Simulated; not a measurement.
Consider ZnInGaO$_{4}$ (space group R3m, No. 160; a = 3.3560 Å, c = 26.1115 Å (hexagonal axes)). This is an ordered model cell with Ga and Zn on separate layers; in the real crystal they share their sites at random.

All numbers come from PBE/PAW, without spin polarisation or SOC.

For the base:

Gap between the host's bands: 1.11 eV

Now apply this change: hole doping at 2.0×10^21 cm⁻³ (0.170 per cell), with a uniform compensating background at fixed cell and a 300 K Fermi–Dirac width.

Q: How does this affect the gap between the host's bands?

A: The gap between the host's bands rises by 0.20 eV, from 1.11 eV to 1.31 eV.

Q: How does this affect the largest internal atomic displacement?

A: The largest internal atomic displacement comes out as 0.032 Å.

Q: What does the calculation give for the Fermi level from band edge after the change?

A: The Fermi level relative to the doped band's edge (positive inside the band; to 0.05 eV) comes out as +0.05 eV.

Charged cell with a jellium background: band edges are those of the host's band count, energies are not comparable with the neutral cell, and many-body gap narrowing is missing. No phonon test of stability was made.
